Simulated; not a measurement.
A set of cells, compared by their work function (top / bottom face where they differ).

Cell A: a slab of W (bcc, Im-3m) cut along (100), 11 atoms, square cell of 3.18 Å (10.1 Å²), symmetry P4/mmm within 0.02 Å, 15.6 Å thick under 16 Å of vacuum, in-plane vectors held at the crystal's; planes from bottom to top: W × 11; all atoms within 0.5 Å of the crystal's sites, in a cell too small to show a reconstruction; spin state with PBE: run without spin, k-point mesh 15×15×1.
```xyz
11
Lattice="3.1837 0.0000 0.0000 0.0000 3.1837 0.0000 0.0000 0.0000 31.9185" Properties=species:S:1:pos:R:3 pbc="T T T"
W      0.0000     0.0000     8.1620
W      1.5919     1.5919     9.5659
W      0.0000     0.0000    11.2020
W      1.5919     1.5919    12.7726
W      0.0000     0.0000    14.3713
W      1.5919     1.5919    15.9593
W      0.0000     0.0000    17.5472
W      1.5919     1.5919    19.1460
W      0.0000     0.0000    20.7165
W      1.5919     1.5919    22.3526
W      0.0000     0.0000    23.7565
```

Cell B: a slab of W (bcc, Im-3m) cut along (100), 22 atoms, square cell of 4.50 Å (20.3 Å²), symmetry Pmna within 0.02 Å, 15.7 Å thick under 16 Å of vacuum, in-plane vectors held at the crystal's; planes from bottom to top: W2 × 11; all atoms within 0.5 Å of the crystal's sites, the outer ones shifted in-plane into zigzag rows, as in the c(2×2) reconstruction of W(100), which cell A is too small to show; spin state with PBE: run without spin, k-point mesh 10×10×1.
```
W
1.0
    4.50244     0.00000     0.00000
    0.00000     4.50244     0.00000
    0.00000     0.00000    31.91852
W
22
Direct
  0.05901   0.00000   0.25387
  0.50916   0.00000   0.30038
  0.00336   0.00000   0.35058
  0.50029   0.00000   0.40025
  0.00027   0.00000   0.45020
  0.49999   0.00000   0.50000
  0.99975   0.00000   0.54980
  0.49969   0.00000   0.59974
  0.99666   0.00000   0.64942
  0.49083   0.00000   0.69962
  0.94093   0.00000   0.74614
  0.44099   0.50000   0.25387
  0.99084   0.50000   0.30038
  0.49664   0.50000   0.35058
  0.99971   0.50000   0.40025
  0.49973   0.50000   0.45020
  0.00001   0.50000   0.50000
  0.50025   0.50000   0.54980
  0.00031   0.50000   0.59974
  0.50334   0.50000   0.64942
  0.00917   0.50000   0.69962
  0.55907   0.50000   0.74614
```

Computed with an electronic-structure code (plane waves, PAW), the program's default PAW set, cutoff 420 eV, 500 eV for r2SCAN. The structures are at rest with PBE, within the held lattices; other levels are single points on them. Neutral cells; Fermi-Dirac smearing of at most 0.10 eV in the solids, energies taken to zero width. The lattices are those relaxed with PBE, so at other levels the solids can be strained, which adds to the spread. Larger cells are relaxed from a start prepared with the learned potential CHGNet till forces fall under 0.03 eV/Å, which some starts already meet. Cells are local rest points, mostly with their start's symmetry. The runs are scalar-relativistic, without spin-orbit coupling. Values are for these cell sizes. A dispersion term ran beside these levels; it doesn't touch the electrons. Vacuum level less Fermi level; the slabs are metallic.

What does r2SCAN give for the work function (top / bottom face where they differ) of each cell (eV)?


| system | r2SCAN |
|---|---|
| A | 4.06 |
| B | 4.31 |

With r2SCAN the top face's value of B exceeds that of A by 0.25 eV.

Does the picture change with the functional?


```csv
cell,PBE
A,4.10
B,4.32
```

With PBE the top face's value of B exceeds that of A by 0.22 eV.

The program is an electronic-structure code.
